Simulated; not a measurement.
The reference is BeSe in the zinc blende structure (space group F-43m, No. 216; a = 5.1289 Å). Axes: x, y, z lie along the cube axes.

Computed with PBEsol, without spin-orbit coupling.

Before the change:

The pressure comes out as 0.00 GPa and the valley order is X along ⟨100⟩ 2.47 eV.

It is then changed as follows: biaxial strain −3.00 %, plane normal [001], relaxed out of plane (Cartesian); in-plane vectors clamped, the third vector and the atoms free.

What happens to the pressure, valley order and ratio −ε⊥/ε∥?

The pressure (mean of the normal stresses, compression positive) goes from zero to 3.17 GPa; the valley order (the lowest conduction-band minima on the path, energy above the VBM, named in the base's zone) goes from X along ⟨100⟩ 2.47 eV to X along [010] 2.14 eV; X along [001] 2.55 eV; the ratio −ε⊥/ε∥ comes out as 0.79.

The levels and masses belong to the bands next to the band gap. No phonon test of stability was made.
